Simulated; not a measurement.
The parent structure is SiS2 (space group Ibam, No. 72; a = 5.803 Å, b = 9.892 Å, c = 5.546 Å; made of chains). Axes: x, y, z lie along a, b, c of the conventional cell.

Calculations: r2SCAN, scalar-relativistic without spin-orbit coupling.

Strains are applied to the cell and any free atomic positions relax; under biaxial strain the out-of-plane vector relaxes too.

One change was made to it. Results:

```tsv
quantity	base	after
pressure (mean of the normal stresses, compression positive)	0.0 kbar	4.9 kbar
band gap	3.31 eV	3.28 eV
energy relative to the base (free energy F)	0 meV/atom	+1.3 meV/atom
```

Task: What was done to the base?
(A) biaxial strain −0.89 %, plane normal [001], relaxed out of plane
(B) uniaxial strain ε_zz = −1.13 %
(C) strain tensor (xx, yy, zz, yz, xz, xy) = (+1.79, −1.05, −0.01, −0.66, −0.24, +1.51) %

Result: B, uniaxial strain ε_zz = −1.13 %. For comparison, the pressure in the other runs: biaxial strain −0.89 %, plane normal [001], relaxed out of plane gives 0.8 kbar; strain tensor (xx, yy, zz, yz, xz, xy) = (+1.79, −1.05, −0.01, −0.66, −0.24, +1.51) % gives 0.2 kbar.

A biaxial case was relaxed in a doubled cell and then solved in the primitive one. Stability against distortions was not tested. No dispersion term is included, though the crystal is made of layers, chains or molecules, so its spacings can come out too wide.
